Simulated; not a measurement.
## GaN with two functionals, 2 layers

Start from GaN in the wurtzite structure (space group P6_3mc, No. 186; a = 3.2184 Å, c = 5.2432 Å). Axes: x lies along a and z along c of the hexagonal cell.

(Cell as relaxed with PBE.)

Levels (PAW): PBE (420 eV, no spin-orbit coupling); r2SCAN (500 eV, no spin-orbit coupling).

Each level relaxes its own structure.

```
base                      PBE    r2SCAN
-------------------  --------  --------
volume per atom      11.76 Å³  11.37 Å³
lattice parameter a   3.218 Å   3.183 Å
band gap              1.71 eV   2.35 eV
```

One thing is altered: a free-standing slab of 2 layers (8 atoms, 4 a layer) is cut normal to the y axis, with 15 Å of vacuum and the in-plane cell held at bulk.

| quantity | PBE | r2SCAN |
|---|---|---|
| excess energy per area of both faces (slab less bulk energy over the cell's area: twice a surface energy) | 2.80 J/m² | [?] |
| shift of the gap caused by the change | +0.09 eV | [?] |
| band gap | 1.80 eV | [?] |
| gap character | indirect, Γ–X (38 % along) → Γ | [?] |

Task: Predict the r2SCAN column.

Result: 
- excess energy per area of both faces (slab less bulk energy over the cell's area: twice a surface energy), r2SCAN: 3.40 J/m²
- shift of the gap caused by the change, r2SCAN: -0.07 eV
- band gap, r2SCAN: 2.28 eV
- gap character, r2SCAN: indirect, Γ–X (38 % along) → Γ

PBE's excess energy per area of both faces lies 0.593 J/m² below r2SCAN's; PBE's shift of the gap caused by the change lies 0.16 eV above r2SCAN's; PBE's band gap lies 0.48 eV below r2SCAN's; the two agree on the gap character. Neither level is exact; r2SCAN is the comparison here, not a measurement.

Slab and bulk use different k-meshes, which limits the precision of the excess energy. No phonon test of stability was made. Labels are those of the standard path for the cell's own space group.
